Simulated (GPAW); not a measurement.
## One base run on GaFe3 (Pm-3m, 4 atoms in the cell) and variants with one to three settings moved

```
CELL_PARAMETERS angstrom
      3.67900     0.00000     0.00000
      0.00000     3.67900     0.00000
      0.00000     0.00000     3.67900
ATOMIC_POSITIONS crystal
  Fe 0.00000 0.50000 0.50000
  Fe 0.50000 0.00000 0.50000
  Fe 0.50000 0.50000 0.00000
  Ga 0.00000 0.00000 0.00000
```
Moments meant for the start (each program seeds them in its own way; μB, in the order of the atoms Fe Fe Fe Ga): 4.0 4.0 4.0 0.0.

Base run A: PBEsol, GPAW PAW datasets PBEsol (made by gpaw-setup) (GPAW), self-consistent single point.

Its settings: spinpol = true; mode = pw; ecut = 850 eV; xc = PBEsol; kpts = 6 6 6; mesh shift (steps) = 0 0 0; occupations.name = methfessel-paxton; occupations.width = 0.2 eV; occupations.order = 1; nbands = -12; symmetry.symmorphic = false; symmetry.tolerance = 0.0005; maxiter = 100.

The starting cell comes from a database of published, mostly measured structures (it also holds non-ambient and calculated ones), without a prior relaxation at this level. The magnetic order is the one reached from the typed start; others were not searched systematically. In the base run, with a pressure of about -9 GPa the cell is away from its equilibrium volume at this level.

ΔF is the free energy per atom less that of run A. A dash stands where there is no value to compare (another energy zero or no entropy term, no result, no spin, no clean gap, or a mesh too coarse for one). 

```csv
run,change,ΔF (meV/atom),pressure (GPa),size of the net moment (μB/atom),k-points
A,base,0.00,-8.96,1.76,20
B,occupations.order: 1 → 0,-4.5,-9.15,1.74,20
C,kpts_shift: 0 0 0 → 0.5 0.5 0.5,-1.30,-9.17,1.75,10
D,occupations.width: 0.2 eV → 0.01 eV,-0.65,-8.97,1.76,20
E,lattice scaled by 0.985; ecut: 850 eV → 510 eV,8.6,–,1.72,20
F,convergence.energy: default → 0.004 eV/electron; convergence.density: default → 0.003 e/electron; convergence.eigenstates: default → 4e-07,0.00,-9.01,1.76,20
G,mixer.beta: default → 0.05; mixer.weight: default → 1,0.00,-9.02,1.76,20
H,convergence.bands: default → -2,0.00,-9.02,1.76,20
I,mixer.beta: default → 0.3,0.00,-9.02,1.76,20
```

Run C against A: The free energy falls by 1.3 meV/atom, the pressure goes from -8.96 to -9.17 GPa and the size of the net moment hardly changes (1.76 to 1.75 μB/atom).

Run E against A: The free energy goes up by 8.6 meV/atom and the size of the net moment goes from 1.76 to 1.72 μB/atom. Two changes are mixed here: at the negative pressure of run A a slight compression by itself should lower the energy, while the lower cutoff raises it, so the rise is no measure of the compression.

Run B against A: The free energy drops by 4.5 meV/atom, the pressure goes from -8.96 to -9.15 GPa and the size of the net moment moves little (1.76 to 1.74 μB/atom).
